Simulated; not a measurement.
# Zinc-blende PbS (model structure): properties by level of theory

```tsv
level (code)	lattice constant a (Å)	formation enthalpy (eV/atom)
LDA	6.476	-0.250
PBE	6.647	-0.368
PBEsol	6.546	-0.281
```

The program's density-functional and Hartree–Fock values are scalar-relativistic unless marked +SOC, with PAW data made under PBE.

A model structure was made by putting elements into a prototype or built by hand; it is no filed structure, need not be a known phase, and can be a saddle point held by its symmetry.

The program is a quantum-chemistry and plane-wave code.
